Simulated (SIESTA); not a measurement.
## Worked example: self-consistent single point of KI (Fm-3m, 2 atoms in the cell) in SIESTA

Level of theory: SIESTA with GGA PBE, numerical atomic orbitals DZP, PseudoDojo PBE standard norm-conserving potentials (rewritten from UPF to PSML).

The input file:

```
# files in the folder: K.psml I.psml (PseudoDojo PBE standard)
SystemName  KI
SystemLabel KI

NumberOfAtoms                2
NumberOfSpecies              2
%block ChemicalSpeciesLabel
  1 19 K
  2 53 I
%endblock ChemicalSpeciesLabel
LatticeConstant              1.0 Ang
%block LatticeVectors
     0.000000000    3.535000000    3.535000000
     3.535000000    0.000000000    3.535000000
     3.535000000    3.535000000    0.000000000
%endblock LatticeVectors
AtomicCoordinatesFormat      ScaledCartesian
%block AtomicCoordinatesAndAtomicSpecies
     0.000000000    0.000000000    0.000000000  1
     3.535000000    3.535000000    3.535000000  2
%endblock AtomicCoordinatesAndAtomicSpecies

XC.functional                GGA
XC.authors                   PBE
PAO.BasisSize                DZP
PAO.EnergyShift              0.005 Ry
MeshCutoff                   400 Ry
%block kgrid.MonkhorstPack
    4   0   0  0.0
    0   4   0  0.0
    0   0   4  0.0
%endblock kgrid.MonkhorstPack
OccupationFunction           FD
ElectronicTemperature        580.23 K

MaxSCFIterations             150
SCF.Mixer.Method             Pulay
SCF.Mixer.Weight             0.1
SCF.Mixer.History            6
SCF.DM.Tolerance             1.0E-05
Diag.ParallelOverK           true
WriteForces                  true
```

Output (repeated stretches shortened):

```
reinit: Reading from file input.fdf

reinit: System Name: KI
reinit: System Label: KI

coor:   Atomic-coordinates input format  =     Cartesian coordinates
coor:                                          (in units of alat)

siesta: Atomic coordinates (Bohr) and species
siesta:      0.00000   0.00000   0.00000  1        1
siesta:      6.68018   6.68018   6.68018  2        2

siesta: System type = bulk

initatomlists: Number of atoms, orbitals, and projectors:      2    22    50

siesta: ******************** Simulation parameters ****************************
redata: Spin configuration                          = none
redata: Time-Reversal Symmetry                      = T
redata: Number of Atomic Species                    =        2
redata: Mesh Cutoff                                 =   400.0000 Ry
redata: Net charge of the system                    =     0.0000 |e|
redata: Min. number of SCF Iter                     =        0
redata: Max. number of SCF Iter                     =      150
redata: SCF convergence failure will abort job
redata: SCF mix quantity                            = Hamiltonian
redata: Mix DM or H after convergence               =   F
redata: Recompute H after scf cycle                 =   F
redata: Mix DM in first SCF step                    =   T
redata: No kicks to SCF
redata: DM Mixing Weight for Kicks                  =     0.5000
redata: Require Harris convergence for SCF          =   F
redata: Harris energy tolerance for SCF             =     0.000100 eV
redata: Require DM convergence for SCF              =   T
redata: DM tolerance for SCF                        =     0.000010
redata: Require EDM convergence for SCF             =   F
redata: EDM tolerance for SCF                       =     0.001000 eV
redata: Require H convergence for SCF               =   T
redata: Hamiltonian tolerance for SCF               =     0.001000 eV
redata: Require (free) Energy convergence for SCF   =   F
redata: (free) Energy tolerance for SCF             =     0.000100 eV
redata: Using DFT-D3 dispersion                     =   F
redata: Using Saved Data (generic)                  =   F
redata: Method of Calculation                       = Diagonalization
redata: Electronic Temperature                      =   580.2300 K
redata: Number of TDED substeps                     =        3
redata: Dynamics option                             = Single-point calculation
redata: Save all siesta data in one NC              =   F
redata: ***********************************************************************

%block SCF.Mixers
  Pulay
%endblock SCF.Mixers

%block SCF.Mixer.Pulay
  # Mixing method
  method pulay
  variant stable

  # Mixing options
  weight 0.1000
  weight.linear 0.1000
  history 6
%endblock SCF.Mixer.Pulay

DM_history_depth set to one: no extrapolation allowed by default for geometry relaxation
Size of DM history Fstack: 1
Total number of electrons:    16.000000
Total ionic charge:    16.000000

* ProcessorY, Blocksize:    1  23

* Orbital distribution balance (max,min):    22    22

k-point displ. along   1 input, could be:     0.00    0.50
k-point displ. along   2 input, could be:     0.00    0.50
k-point displ. along   3 input, could be:     0.00    0.50
 Kpoints in:           48 . Kpoints trimmed:           44

siesta: k-grid: Number of k-points = 44
siesta: k-points from Monkhorst-Pack grid
siesta: k-cutoff (effective) =     9.998 Ang
siesta: k-point supercell and displacements
siesta: k-grid:     4     0     0      0.000
siesta: k-grid:     0     4     0      0.000
siesta: k-grid:     0     0     4      0.000

diag: Algorithm                                     = D&C
diag: Parallel over k                               =   F
diag: Use parallel 2D distribution                  =   F
diag: Parallel block-size                           = 23
diag: Parallel distribution                         =     1 x     1
diag: Used triangular part                          = Lower
diag: Absolute tolerance                            =  0.100E-15
diag: Orthogonalization factor                      =  0.100E-05
diag: Memory factor                                 =  1.0000

superc: Internal auxiliary supercell:     7 x     7 x     7  =     343
superc: Number of atoms, orbitals, and projectors:    686   7546  17150

                        Single-point calculation

superc: Internal auxiliary supercell:     7 x     7 x     7  =     343
superc: Number of atoms, orbitals, and projectors:    686   7546  17150

outcell: Unit cell vectors (Ang):
        0.000000    3.535000    3.535000
        3.535000    0.000000    3.535000
        3.535000    3.535000    0.000000

outcell: Cell vector modules (Ang)   :    4.999245    4.999245    4.999245
outcell: Cell angles (23,13,12) (deg):     60.0000     60.0000     60.0000
outcell: Cell volume (Ang**3)        :     88.3483
new_DM -- step:     1
Initializing Density Matrix...

Attempting to read DM from file... Failed...
DM filled with atomic data:

InitMesh: MESH = 50 x 50 x 50 = 125000
InitMesh: Mesh cutoff (required, used) =   400.000   414.691 Ry

stepf: Fermi-Dirac step function

        iscf     Eharris(eV)        E_KS(eV)     FreeEng(eV)     dDmax    Ef(eV) dHmax(eV)
   scf:    1    -1173.156774    -1172.154611    -1172.154611  0.549514 -4.339076  1.853652
   scf:    2    -1172.196093    -1172.175710    -1172.175710  0.015353 -4.509172  1.590100
   scf:    3    -1172.254981    -1172.224511    -1172.224511  0.077308 -3.634452  0.220796
   scf:    4    -1172.225667    -1172.225414    -1172.225414  0.026130 -3.920386  0.158183
   scf:    5    -1172.225899    -1172.225664    -1172.225664  0.004432 -3.870623  0.091828
   scf:    6    -1172.225877    -1172.225785    -1172.225785  0.006075 -3.796921  0.004431
mix: Pulay -- inversion failed, > SVD [rank/size] 3 / 5
   scf:    7    -1172.225785    -1172.225785    -1172.225785  0.000266 -3.800201  0.000116
   scf:    8    -1172.225785    -1172.225785    -1172.225785  0.000029 -3.800207  0.000103
   scf:    9    -1172.225785    -1172.225785    -1172.225785  0.000002 -3.800230  0.000073

SCF Convergence by DM+H criterion
max |DM_out - DM_in|         :     0.0000023670
max |H_out - H_in|      (eV) :     0.0000730952
SCF cycle converged after 9 iterations

Using DM_out to compute the final energy and forces

siesta: E_KS(eV) =            -1172.2258

siesta: E_KS - E_eggbox =     -1172.2258

siesta: Atomic forces (eV/Ang):
     1   -0.000000   -0.000000   -0.000000
     2    0.000000    0.000000    0.000000
   Tot    0.000000   -0.000000   -0.000000
   Max    0.000000
   Res    0.000000    sqrt( Sum f_i^2 / 3N )
   Max    0.000000    constrained

Stress tensor Voigt[x,y,z,yz,xz,xy] (kbar):      -10.63      -10.63      -10.63       -0.00       -0.00       -0.00
(Free)E + p*V (eV/cell)    -1171.6399
Target enthalpy (eV/cell)    -1172.2258

siesta: Program's energy decomposition (eV):
siesta: Ebs     =      -260.399050
siesta: Eions   =      2097.381250
siesta: Ena     =       666.575664
siesta: Ekin    =       365.486058
siesta: Enl     =       167.594451
siesta: Eso     =         0.000000
siesta: Edftu   =         0.000000
siesta: DEna    =         8.348978
siesta: DUscf   =         0.141044
siesta: DUext   =         0.000000
siesta: Ex      =      -260.477182
siesta: Ec      =       -22.513548
siesta: Exc     =      -282.990730
siesta: Eharris =     -1172.225785
siesta: Etot    =     -1172.225785
siesta: FreeEng =     -1172.225785

siesta: Stress tensor (static) (eV/Ang**3):
siesta:    -0.006632   -0.000001   -0.000001
siesta:    -0.000001   -0.006632   -0.000001
siesta:    -0.000001   -0.000001   -0.006632

siesta: Cell volume =         88.348311 Ang**3

siesta: Pressure (static):
siesta:                Solid            Molecule  Units
siesta:           0.00007223          0.00007223  Ry/Bohr**3
siesta:           0.00663204          0.00663204  eV/Ang**3
siesta:          10.62569816         10.62569816  kBar
```

The run converged in 9 iterations.

The starting cell has typed, rounded lattice constants, without a prior relaxation at this level. Values carry the incompleteness of an atom-centred basis.
